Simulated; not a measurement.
B on the Si site + 1 H in silicon

Method: PBE, PAW (plane waves to 420 eV). The supercell holds 64 host sites (2×2×2 repeats of the unit cell), with a 2×2×2 shifted k-point sampling for the final energies. Sites at the start: the Si site; H antibonding at the neighbour. On relaxing, H left that site for the centre of a bond between this neighbour and another Si atom (H–Si 1.64 and 1.59 Å in the neutral state), with no bond to B. Energies of charged states are corrected for periodic images (point charge plus alignment at distant sites). Dielectric constants: PBE linear response of the host. Host gap at this level: 0.61 eV. A cell of this size leaves errors of a few tenths of an eV. The semilocal functional narrows the gap, so deep levels can fall outside it. Spin–orbit coupling is left out. Each state is the lowest found from its start.

Formation energies E_f are given with the Fermi level at the valence-band maximum. Chemical conditions: host crystal and elements as references (Δμ(Si) = 0.00 eV, Δμ(H) = 0.00 eV, Δμ(B) = 0.00 eV; H taken from its element, since no compound that bounds it was computed at this level; B taken from its element, since no compound that bounds it was computed at this level; only phases computed here count, gases as isolated molecules at 0 K). Reference phases: B: alpha boron, H: H2 molecule in a box, Si: silicon.

```json
[
 {"charge": "+1†", "moment (μB)": "quenched", "point group": "–", "largest move off a lattice site (Å)": "0.54", "image correction with alignment (eV)": "0.00", "E_f, host crystal and elements as references (eV)": "–"},
 {"charge": "0", "moment (μB)": "not spin-polarised", "point group": "Cs", "largest move off a lattice site (Å)": "0.54", "image correction with alignment (eV)": "0.00", "E_f, host crystal and elements as references (eV)": "1.44"}
]
```

† Not settled in this cell, so no level is given: charge +1: a level filled in part, carriers not clearly localised, level within 0.1 eV of a band edge or past it.

Point groups are those of the whole cell at tolerances of 0.03 and 0.1 Å ("near" where only the looser one holds); none is given for unsettled states.

Starting moments that weren't kept: charge +1 began with 1 μB and ended with 0.0.

Not the lowest form: the same atoms on another site or from another start ended lower, by 0.25 eV at charge +1; by 0.27 eV at charge 0. The formation energy above is that of this configuration alone.
